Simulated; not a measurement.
Troubleshooting the program: a failed run on HfSi2 (Cmcm, 6 atoms in the cell). The aim is a self-consistent single point with DFT, PBE, plane waves, default PAW files.

Cell that was meant: a = 7.3496 Å, b = 7.3496 Å, c = 3.5658 Å, α = 90.00°, β = 90.00°, γ = 151.94°.

Part of the input:

Input:
```yaml
    - { symbol: Si, position_ang: [1.781999, -3.562169, 2.674340] }
    - { symbol: Si, position_ang: [1.781999, 0.753390, 2.674340] }
    - { symbol: Si, position_ang: [1.781999, -0.753390, 0.891447] }
    - { symbol: Hf, position_ang: [1.781999, -5.622405, 0.891447] }
kpoints:
  mp_grid:
    grid: [11, 11, 11]
```

The program printed (abridged):

```
Error: atoms 0 (Hf) and 6 (Hf) coincide: fractional positions [0.8942599687223323, 0.10574003127766801, 0.25000007011074976] and [0.8942599687223323, 0.10574003127766801, 0.25000007011074976] are 0.00e0 Å apart, within the symmetry tolerance 1e-5 (fractional) on every axis — remove the duplicate or separate the sites (indices count the expanded atom list at the failing check: the typed cell's during the `space_group:` round-trip, otherwise the final one with `supercell:` and `defects:` applied)
```

**Question.** Read the log: what does the program object to, and what is the fix?

**Answer.** The fault is one atom entered twice; here the program stops on it instead of giving results. To fix it, remove the duplicate atom. The program stopped before any SCF iteration.

An input that runs soundly differs in these lines (not the only fix; some lines may just follow from the change or write a value another way):
```diff
-    - { symbol: Hf, position_ang: [1.781999, -5.622405, 0.891447] }
```

With that input, the run converged in 8 iterations: free energy E − TS (on the zero of these files) -33989.0529 eV; Fermi level (on the code's own zero) 16.92 eV; pressure 13.38 GPa; largest force (vector length) 0.408 eV/Å (DFT, PBE, plane waves, default PAW files).

On the sound input: the starting cell comes from a database of computed structures (which also holds hypothetical and non-ambient phases and stackings), without a prior relaxation at this level. Its lattice was rescaled by a random factor within 2.5 % of one. With a pressure of about 13 GPa the cell is away from its equilibrium volume at this level. The program's pressure includes its estimate of the finite-basis (Pulay) stress.
